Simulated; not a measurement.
**PBE against r2SCAN: Na, x(K) = 0.667, 3 atoms, I4/mmm**

The parent structure is Na in the bcc (W type) structure (space group Im-3m, No. 229; a = 4.1965 Å).

(Cell as relaxed with PBE.)

Levels (PAW): PBE (420 eV, no SOC); r2SCAN (500 eV, without spin-orbit coupling).

Each level relaxes its own structure.

```csv
base,PBE,r2SCAN
volume per atom,36.95 Å³,37.63 Å³
lattice parameter a,4.197 Å,4.222 Å
band gap,zero,zero
```

One thing is altered: a fraction x = 0.667 of the Na sites is given to K, ordered in a cell of 3 atoms (starting symmetry I4/mmm) and fully relaxed.

```json
[
 {"quantity": "mixing energy (to 0.01 eV only: unlike meshes or grids)", "PBE": "+0.01 eV/atom", "r2SCAN": "+0.02 eV/atom"},
 {"quantity": "shortest interatomic distance", "PBE": "4.134 Å", "r2SCAN": "4.184 Å"},
 {"quantity": "deviation of the volume from the linear (Vegard-type) interpolation", "PBE": "-1.6 %", "r2SCAN": "-1.5 %"}
]
```

PBE's shortest interatomic distance lies 0.050 Å below r2SCAN's (1.2 %). Neither level is exact; r2SCAN is the comparison here, not a measurement.

Each cell is one ordered arrangement of few atoms, which overstates ordering effects compared with a random alloy. Stability against distortions was not tested.
